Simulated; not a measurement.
# BeS: strain along the normal

BeS (zinc blende, F-43m, 14.425 Å³/atom at rest) under an equal strain ε in the (111) plane with the normal axis free, as in a coherent film. r2SCAN in a plane-wave DFT program (PAW, default set), 500 eV, 12×12×12 Γ-centred mesh, Fermi-Dirac smearing 0.05 eV; ions are relaxed within the symmetry of each cell.

Here s stands for strain and y for normal strain.

| strain (%) | normal strain (%) |
|---|---|
| -1.25 | 0.46 |
| -0.83 | 0.31 |
| -0.42 | 0.15 |
| 0.00 | 0.00 |
| 0.42 | -0.16 |
| 0.83 | -0.30 |
| 1.25 | -0.45 |
| 2.50 | ? |

Task: Using a straight line, estimate the missing y at s = 2.50 from the other rows, showing the fit.

Result: Means: s 0, y 0.001. About the means, the sum of products is -1.7740 and the sum of squares of s is 4.8556; the slope is their ratio. Least squares gives y = 0.001 - 0.3654·s. Residuals (row less fit): 0.002, 0.006, -0.004, -0.001, -0.008, 0.002, 0.006; standard error 0.006 (degrees of freedom: 5). The slope, -0.37 ± 0.00, is the elastic response of the normal axis. At the withheld row, y = 0.001 - 0.3654 × 2.50 = -0.912%. The calculation gives -0.89%, 0.022% above the prediction (1.6 % of the range of y in the table). The row lies outside the fitted rows, so this is an extrapolation. The fitted rows scatter only by rounding.

Rows are the converged runs of the series near zero and its far end; series whose fitted rows scatter by over a few per cent of the range, as at a crossing or softening among them, aren't shown in this form. Most that stay on the fit to the last digits aren't either.
